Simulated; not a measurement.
Starting geometry of a relaxation of a model of amorphous Ti20O41Sr, as a machine-learned potential (CHGNet) left it. It is a model cell: composition and starting density were chosen by hand, and all elements were melted together.

```xyz
62
Lattice="9.1657 0.0000 0.0000 0.0000 9.1657 0.0000 0.0000 0.0000 9.1657" Properties=species:S:1:pos:R:3 pbc="T T T"
Ti     1.0487     6.6738     3.1210
Ti     2.2102     2.1239     8.5353
Ti     6.3111     4.6087     2.9288
Ti     7.4047     3.1795     9.1580
Ti     2.7255     3.6637     3.7269
Ti     2.9082     6.0521     6.1720
Ti     0.0516     6.1734     8.2208
Ti     0.2830     1.3038     6.4004
Ti     1.6974     8.1375     0.6924
Ti     5.3561     7.5000     4.2978
Ti     8.7076     7.5404     5.5116
Ti     4.5961     8.9923     0.4651
Ti     4.9626     1.7312     3.3607
Ti     7.6409     8.7659     2.4941
Ti     6.3940     5.4012     6.4834
Ti     2.9143     0.4598     5.3097
Ti     7.8651     8.8025     8.6572
Ti     8.4686     2.6953     3.6133
Ti     5.3237     1.9572     7.2752
Ti     0.5685     4.2517     1.4819
O      8.4918     2.7339     1.4249
O      1.9993     3.5578     0.5462
O      3.7094     7.8398     5.2112
O      3.0278     1.5729     3.8641
O      8.4820     5.9192     6.4532
O      2.4852     0.6523     0.3755
O      4.3745     3.6327     2.9549
O      8.7658     4.4782     8.8760
O      3.4637     7.4728     0.5175
O      5.4712     6.3231     2.8918
O      3.9832     2.8551     8.1062
O      8.8038     2.6870     5.4338
O      0.7127     8.0062     8.2110
O      6.2123     4.1599     1.0150
O      6.5731     2.6735     3.4324
O      8.1684     9.0580     6.6384
O      8.4066     0.8692     3.4411
O      6.4094     8.6082     0.9383
O      1.2601     6.6022     4.9916
O      2.8888     4.4203     5.3639
O      4.6340     5.9020     6.9837
O      1.8780     8.1362     2.6048
O      2.1372     5.1886     2.7211
O      0.6288     6.2884     1.0976
O      5.8800     9.0657     3.5191
O      1.0790     3.0557     3.0860
O      4.8743     1.4980     5.5522
O      7.4853     7.0334     8.4391
O      2.2660     1.5677     6.6468
O      4.7036     0.2306     7.9116
O      8.1932     4.7005     2.9786
O      0.3484     1.8758     8.1495
O      4.6654     1.2730     1.6534
O      6.4816     3.7466     7.4045
O      1.1086     9.0624     5.3032
O      6.6543     7.2868     5.5215
O      1.9371     5.7877     7.6399
O      6.1281     4.7680     4.8908
O      6.8831     1.4595     8.4336
O      8.3990     7.3978     3.5758
O      8.8937     8.9394     1.0857
Sr     4.0105     5.0555     0.2499
```

Calculation: PBE, scalar-relativistic without spin-orbit coupling (plane waves to 420 eV, PAW). Sampling: the zone centre alone; Fermi-Dirac width 0.02 eV; no spin polarisation. The cell may change its volume and shape.

Bonds are counted up to Ti-Ti 3.12 Å, Ti-O 2.54 Å, Ti-Sr 3.65 Å, O-O 1.58 Å, O-Sr 3.13 Å, Sr-Sr 4.18 Å. Two cations that share two anions don't count as bonded, nor two that share one unless they lie closer than Ti-Ti 3.04 Å, Ti-Sr 3.55 Å, Sr-Sr 4.07 Å.

Problem. What does the relaxation do?

Solution. The energy falls by 13 meV/atom in 22 steps, and the largest force component goes from 0.50 to 0.014 eV/Å. Self-consistency was reached. The volume changes by +2.8 %, to 791.8 Å³ (the energy change holds a step of up to some meV/atom where a fresh plane-wave basis is taken at the new cell). Stress components of up to 0.1 GPa stay. Mean coordination at one set of cut-offs (metal atoms count anions alone where O, N, F or Cl are present): Ti 5.40 to 5.45, O 2.83 to 2.83, Sr 8.00 to 7.00.

Problem. Which 6 atoms move most, and how (Å, apart from the cell's own change and a common shift)?

Solution. 
| atom | dx | dy | dz |
|---|---|---|---|
| Ti1 | -0.27 | -0.26 | 0.10 |
| Sr62 | 0.06 | 0.07 | -0.38 |
| O41 | -0.05 | -0.07 | -0.28 |
| Ti9 | 0.03 | -0.12 | 0.24 |
| O52 | 0.03 | -0.27 | 0.01 |
| O46 | 0.03 | -0.21 | -0.17 |
